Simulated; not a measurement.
Consider KCl in the rock salt structure (space group Fm-3m, No. 225).

```yaml
crystal:
  lattice:
    - [0.00000, 3.19072, 3.19072]
    - [3.19072, 0.00000, 3.19072]
    - [3.19072, 3.19072, 0.00000]
  atoms:
    - { symbol: K, position: [0.00000, 0.00000, 0.00000] }
    - { symbol: Cl, position: [0.50000, 0.50000, 0.50000] }
```

Cartesian axes are those of the cell as printed.

Method: PBE, PAW, 420 eV (spin-orbit coupling left out).

For the base:

The electron mass is 0.45 mₑ (at Γ) and the volume per atom comes out as 32.48 Å³.

Now apply this change: tensile biaxial strain of 2.08 % in the plane normal to [111], as in epitaxy on a mismatched substrate; the out-of-plane cell vector and the atoms relax.

Task: What does the calculation give for the electron mass after the change?

Result: The electron mass goes from 0.45 mₑ (at Γ) to 0.46 mₑ (at Γ).

Task: What does the calculation give for the volume per atom after the change?

Result: The volume per atom grows by 0.692 Å³ (32.48 Å³ → 33.18 Å³).

Task: Estimate the effect on the in-plane stress.

Result: The mean in-plane stress (compression positive) comes out as -0.5 GPa.

The levels and masses belong to the bands next to the band gap. Masses are band curvatures over ±0.01 Å⁻¹ around the edge. No phonon test of stability was made.
